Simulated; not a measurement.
**H on monolayer 1H WS2, one in a 3x3 cell, started at the site 'top S'**

Host crystal: monolayer 1H WS2, with a band gap (PBE, scalar-relativistic without spin-orbit coupling).

Level of theory: PBE (plane waves to 420 eV, PAW).

Set-up: 28 atoms; mesh 2x2x1; 0.01 eV smearing; dipole correction on; 1 atoms held, the rest relaxed; held to the part of the start's symmetry that mesh and held atoms allow; spin-polarised, ending with about 0.5 μB a cell, a value that depends on the mesh; orders that need a larger cell were not tried, no spin-orbit, no U, no dispersion correction. The slab shows no gap over 0.04 eV on its mesh. At the end it is bonded to S. In PBE it is, or lies within 0.03 eV of, the lowest of the starts that converged.

- adsorption energy against ½ H2(g): 2.16 eV
- work function of the top face: 3.87 eV
- change of the step from the bottom to the top vacuum level, against the clean slab: -0.30 eV
- energy released by relaxation: 0.046 eV
- height of the binding atom over the mean of the host atoms within 0.3 Å of the top one: 1.423 Å
- nearest host atoms of the binding atom: S at 1.44 Å, S at 3.50 Å, S at 3.50 Å
- largest move of a host atom: 0.04 Å
- cost: around 9 core-minutes (rough)

A negative adsorption energy means that the adsorbate is more stable on the surface than in its reference.
